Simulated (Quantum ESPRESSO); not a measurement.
## Quantum ESPRESSO run on GaP (F-43m, 2 atoms in the cell): self-consistent single point

Computed with PBE, PseudoDojo stringent norm-conserving (PBE) pseudopotentials (plane waves; Quantum ESPRESSO).

Input as run:

```fortran
&control
    calculation = 'scf',
    prefix = 'gap',
    outdir = './out',
    pseudo_dir = './',
    tprnfor = .true.,
    tstress = .true.,
/
&system
    ibrav = 2,
    A = 5.4500000000,
    nat = 2,
    ntyp = 2,
    ecutwfc = 115,
    occupations = 'smearing',
    smearing = 'fermi-dirac',
    degauss = 0.000734986,
/
&electrons
    conv_thr = 1.0d-9,
/
ATOMIC_SPECIES
Ga    69.7230  Ga.upf
P     30.9738  P.upf
ATOMIC_POSITIONS angstrom
Ga    0.0000000000    0.0000000000    0.0000000000
P    -1.3625000000    1.3625000000    1.3625000000
K_POINTS automatic
5 5 5  0 0 0
```

Output (repeated stretches shortened):

```
     G-vector sticks info
     --------------------
     sticks:   dense  smooth     PW     G-vecs:    dense   smooth      PW
     Sum        1675    1675    475                45527    45527    6855

     bravais-lattice index     =            2
     lattice parameter (alat)  =      10.2990  a.u.
     unit-cell volume          =     273.1028 (a.u.)^3
     number of atoms/cell      =            2
     number of atomic types    =            2
     number of electrons       =        26.00
     number of Kohn-Sham states=           17
     kinetic-energy cutoff     =     115.0000  Ry
     charge density cutoff     =     460.0000  Ry
     scf convergence threshold =      1.0E-09
     mixing beta               =       0.7000
     number of iterations used =            8  plain     mixing
     Exchange-correlation= PBE
                           (   1   4   3   4   0   0   0)

     crystal axes: (cart. coord. in units of alat)
               a(1) = (  -0.500000   0.000000   0.500000 )
               a(2) = (   0.000000   0.500000   0.500000 )
               a(3) = (  -0.500000   0.500000   0.000000 )

     reciprocal axes: (cart. coord. in units 2 pi/alat)
               b(1) = ( -1.000000 -1.000000  1.000000 )
               b(2) = (  1.000000  1.000000  1.000000 )
               b(3) = ( -1.000000  1.000000 -1.000000 )

     ./Ga.upf
     Pseudo is Norm-conserving + core correction, Zval = 21.0
     Using radial grid of 1902 points,  6 beta functions with:

     ./P.upf
     Pseudo is Norm-conserving + core correction, Zval =  5.0
     Using radial grid of 1298 points,  6 beta functions with:

     atomic species   valence    mass     pseudopotential
     Ga               21.00    69.72300     Ga( 1.00)
     P                 5.00    30.97380     P ( 1.00)

     24 Sym. Ops. (no inversion) found

   Cartesian axes

     site n.     atom                  positions (alat units)
         1        Ga     tau(   1) = (   0.0000000   0.0000000   0.0000000  )
         2        P      tau(   2) = (  -0.2500000   0.2500000   0.2500000  )

     number of k points=    10  Fermi-Dirac smearing, width (Ry)=  0.0007
                       cart. coord. in units 2pi/alat
        k(    1) = (   0.0000000   0.0000000   0.0000000), wk =   0.0160000
        k(    2) = (  -0.2000000   0.2000000  -0.2000000), wk =   0.1280000
        k(    3) = (  -0.4000000   0.4000000  -0.4000000), wk =   0.1280000
   [... 7 lines left out ...]

     Dense  grid:    45527 G-vectors     FFT dimensions: (  50,  50,  50)

     Initial potential from superposition of free atoms

     starting charge      25.9972, renormalised to      26.0000

     Self-consistent Calculation

     iteration #  1     ecut=   115.00 Ry     beta= 0.70
     Davidson diagonalization with overlap
     ethr =  1.00E-02,  avg # of iterations =  4.4

     Threshold (ethr) on eigenvalues was too large:
     Diagonalizing with lowered threshold

     Davidson diagonalization with overlap
     ethr =  2.99E-04,  avg # of iterations =  2.6

     total energy              =    -510.54672940 Ry
     estimated scf accuracy    <       0.07779227 Ry

     iteration #  2     ecut=   115.00 Ry     beta= 0.70
     Davidson diagonalization with overlap
     ethr =  2.99E-04,  avg # of iterations =  2.2

     total energy              =    -510.56233230 Ry
     estimated scf accuracy    <       0.02112783 Ry

     iteration #  3     ecut=   115.00 Ry     beta= 0.70
     Davidson diagonalization with overlap
     ethr =  8.13E-05,  avg # of iterations =  2.0

     total energy              =    -510.56708039 Ry
     estimated scf accuracy    <       0.00071036 Ry

   [... 3 blocks of this kind left out ...]

     iteration #  7     ecut=   115.00 Ry     beta= 0.70
     Davidson diagonalization with overlap
     ethr =  7.60E-11,  avg # of iterations =  2.4

     total energy              =    -510.56718217 Ry
     estimated scf accuracy    <          1.4E-09 Ry

     iteration #  8     ecut=   115.00 Ry     beta= 0.70
     Davidson diagonalization with overlap
     ethr =  5.57E-12,  avg # of iterations =  2.1

     End of self-consistent calculation

          k = 0.0000 0.0000 0.0000 (  5769 PWs)   bands (ev):

  -135.1710 -85.9017 -85.9017 -85.9017  -6.3312  -6.3312  -6.3312  -6.2342
    -6.2342  -4.2777   8.2191   8.2191   8.2191  10.0371  12.0985  12.0985
    12.0985

          k =-0.2000 0.2000-0.2000 (  5708 PWs)   bands (ev):

  -135.1710 -85.9018 -85.9017 -85.9017  -6.3624  -6.3206  -6.3206  -6.2337
    -6.2337  -3.7699   5.2228   7.7290   7.7290  10.5362  12.7941  12.7941
    13.7556

   [... 8 blocks of this kind left out ...]

     the Fermi energy is     9.3214 ev

!    total energy              =    -510.56718217 Ry
     estimated scf accuracy    <          2.6E-10 Ry
     smearing contrib. (-TS)   =       0.00000000 Ry
     internal energy E=F+TS    =    -510.56718217 Ry

     The total energy is F=E-TS. E is the sum of the following terms:
     one-electron contribution =    -463.62056595 Ry
     hartree contribution      =     232.70444440 Ry
     xc contribution           =     -55.84771770 Ry
     ewald contribution        =    -223.80334292 Ry

     convergence has been achieved in   8 iterations

     Forces acting on atoms (cartesian axes, Ry/au):

     atom    1 type  1   force =     0.00000000    0.00000000    0.00000000
     atom    2 type  2   force =     0.00000000    0.00000000   -0.00000000

     Total force =     0.000000     Total SCF correction =     0.000000

          total   stress  (Ry/bohr**3)                   (kbar)     P=       25.67
   0.00017449   0.00000000  -0.00000000           25.67        0.00       -0.00
   0.00000000   0.00017449  -0.00000000            0.00       25.67       -0.00
  -0.00000000  -0.00000000   0.00017449           -0.00       -0.00       25.67

   JOB DONE.
```

The run converged in 8 iterations.

The starting cell has typed, rounded lattice constants, without a prior relaxation at this level.
